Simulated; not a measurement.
An input for Li(Nb,Sb)O3 alloy cell Li2NbO6Sb (LiNbO3 type start):

Input:
```yaml
crystal:
  lattice:
    - [2.60384237, -4.509987439, -0.000000049]
    - [2.603842346, 1.50332915, 4.645038117]
    - [-5.207684561, -3.006658172, 4.645037971]
  atoms:
    - { symbol: Li, position: [-0.000000018, 0.464691843, 0.732345797] }
    - { symbol: Li, position: [0.499999977, 0.964691565, 0.232345884] }
    - { symbol: Li, position: [-0.000000037, 0.440297406, 0.220148634] }
    - { symbol: Li, position: [0.500000061, 0.940297255, 0.720148632] }
    - { symbol: Nb, position: [-0.000000023, 0.013527046, 0.006763523] }
    - { symbol: Nb, position: [0.500000027, 0.513527077, 0.506763584] }
    - { symbol: Sb, position: [-0.000000031, 0.016496633, 0.508248205] }
    - { symbol: Sb, position: [0.499999992, 0.516496577, 0.008248345] }
    - { symbol: O, position: [0.696068391, 0.216883283, 0.579717851] }
    - { symbol: O, position: [0.196068536, 0.716883123, 0.079717763] }
    - { symbol: O, position: [0.180689565, 0.340125068, 0.456475762] }
    - { symbol: O, position: [0.68068955, 0.840125322, 0.956475915] }
    - { symbol: O, position: [0.123241931, 0.036193508, 0.760407373] }
    - { symbol: O, position: [0.623242111, 0.53619352, 0.260407371] }
    - { symbol: O, position: [0.804744058, 0.718789805, 0.582902865] }
    - { symbol: O, position: [0.304743972, 0.218789796, 0.082903252] }
    - { symbol: O, position: [0.321136138, 0.8446699, 0.457022847] }
    - { symbol: O, position: [0.821136191, 0.344669927, 0.957022715] }
    - { symbol: O, position: [0.874119617, 0.039925881, 0.261766858] }
    - { symbol: O, position: [0.374119968, 0.539925467, 0.761766805] }
basis:
  ecutwfc: 420
  ecutrho_ratio: 4
  xc_grid: 2
kpoints:
  mp_grid: { grid: [4, 4, 3] }
  band_path: { path: [VBM, CBM], npoints: 4 }
hamiltonian:
  xc: pbe
  dispersion: none
  pseudopotentials: { kind: paw }
scf:
  n_extra_bands: 13
  occupations: { method: fermi_dirac, width: 0.01 }
output:
  forces: true
  stress: true
  eigenstates:
    kpoints:
      - [0.0, 0.0, 0.0]
      - [0.0, -0.5, -0.5]
      - [-0.5, 0.0, -0.5]
      - [-0.5, -0.5, 0.0]
    e_range: [-4.0, 6.0]
    localisation: true
relax:
  f_tol: 0.03
  max_steps: 90
  cell: { stress_tol: 0.15 }
```

All values below come from PBE (plane waves to 420 eV, PAW). No spin–orbit coupling; the runs are not spin-polarised. Its k-point mesh 4×4×3, Fermi–Dirac width 0.01 eV.

Write the closing report of this run, without the band table and long remarks, to eight decimals at most.


```
SCF converged after 6 iterations
Free energy (F): -29713.642762 eV
Harris-Foulkes:  -29713.642762 eV  (|F-HF|=1.46e-11)
Internal energy: -29713.642762 eV  (E = F + TS)
E sigma→0 (E₀):  -29713.642762 eV
Fermi energy:    8.538291 eV
--- Per-component energies (eV) ---
  E_band       = -1046.618084
  E_kinetic    = 3399.982334
  E_local      = -9719.139016  (includes V_loc(G=0)·N_el)
  E_nonlocal   = 1413.303077
  E_hartree    = 3688.616436
  E_xc         = -1558.458376
  E_vxc        = -1806.926889  (∫ρ·V_xc dr)
  E_paw        = -17294.403744  (= ΣΔE_a)
  E_vpaw       = -1711.099071  (= ΣTr[D̂ρ^β])
  E_aug_tail   = 0.029341  (compensation charges beyond the density's cutoff)
  E_ewald      = -9643.572813
  E_smearing   = 0.000000  (= −TS)
  E_closure    = 0.000000  (closes the sum)
  Σ components = -29713.642762   (vs F -29713.642762, Δ=0.00e0)
--- Forces (eV/Å), atoms counted from 1 ---
  atom   1  Li     0.00000357    -0.00000340    -0.00489130
  atom   2  Li     0.00000357    -0.00000340    -0.00489130
  atom   3  Li    -0.00000129    -0.00000056     0.00388947
  atom   4  Li    -0.00000129    -0.00000056     0.00388947
  atom   5  Nb    -0.00000698     0.00001314    -0.01508442
  atom   6  Nb    -0.00000698     0.00001314    -0.01508442
  atom   7  Sb    -0.00004253    -0.00002271    -0.01675968
  atom   8  Sb    -0.00004253    -0.00002271    -0.01675968
  atom   9  O     -0.00042852     0.00193597     0.01181040
  atom  10  O     -0.00042852     0.00193597     0.01181040
  atom  11  O      0.00184747    -0.00056367     0.01178842
  atom  12  O      0.00184747    -0.00056367     0.01178842
  atom  13  O     -0.00139343    -0.00128254     0.01174701
  atom  14  O     -0.00139343    -0.00128254     0.01174701
  atom  15  O     -0.00215125     0.00032274    -0.00078757
  atom  16  O     -0.00215125     0.00032274    -0.00078757
  atom  17  O      0.00080516    -0.00205240    -0.00087880
  atom  18  O      0.00080516    -0.00205240    -0.00087880
  atom  19  O      0.00136407     0.00165604    -0.00083691
  atom  20  O      0.00136407     0.00165604    -0.00083691
  max |Σ_I F_I| component: 7.45e-6 eV/Å
--- Stress (GPa, compression-positive) ---
       -0.117258      -0.000239       0.001741
       -0.000239      -0.116922       0.001042
        0.001741       0.001041      -0.087027
  P = ⅓ Tr σ = -0.1071 GPa (-1.071 kbar)
--- Relaxed structure (5 steps of the walk, 5 accepted, 1 SCFs on fresh bases) ---
  F+E_penalty+E_count = -29713.64276157 eV   max|allowed force component| = 1.676e-2 eV/Å   (the final SCF, on the basis selected at the relaxed cell)
  cell:  # Å, volume = 214.9843 Å³
    - [2.59492425, -4.49455233, 2.18776031e-5]
    - [2.59490049, 1.49814783, 4.60825152]
    - [-5.18983548, -2.99638327, 4.60829918]
  atoms:
    - { symbol: Li, position: [-1.59156926e-7, 0.46186745, 0.73093086] }
    - { symbol: Li, position: [0.49999984, 0.96186745, 0.23093086] }
    - { symbol: Li, position: [9.80572254e-7, 0.44153832, 0.22076801] }
    - { symbol: Li, position: [0.50000098, 0.94153832, 0.72076801] }
    - { symbol: Nb, position: [-8.75109070e-7, 0.01384329, 0.00692332] }
    - { symbol: Nb, position: [0.49999912, 0.51384329, 0.50692332] }
    - { symbol: Sb, position: [5.13623114e-7, 0.01637780, 0.50818904] }
    - { symbol: Sb, position: [0.50000051, 0.51637780, 0.00818904] }
    - { symbol: O, position: [0.69369527, 0.21836482, 0.58063092] }
    - { symbol: O, position: [0.19369527, 0.71836482, 0.08063092] }
    - { symbol: O, position: [0.18170615, 0.34296226, 0.45603100] }
    - { symbol: O, position: [0.68170615, 0.84296226, 0.95603100] }
    - { symbol: O, position: [0.12459129, 0.03665083, 0.76233434] }
    - { symbol: O, position: [0.62459129, 0.53665083, 0.26233434] }
    - { symbol: O, position: [0.80478761, 0.71682415, 0.58316771] }
    - { symbol: O, position: [0.30478761, 0.21682415, 0.08316771] }
    - { symbol: O, position: [0.32237049, 0.84398022, 0.45601923] }
    - { symbol: O, position: [0.82237049, 0.34398022, 0.95601923] }
    - { symbol: O, position: [0.87284872, 0.03919086, 0.26080556] }
    - { symbol: O, position: [0.37284872, 0.53919086, 0.76080556] }
```

Cost: around 17 core-minutes (rough).
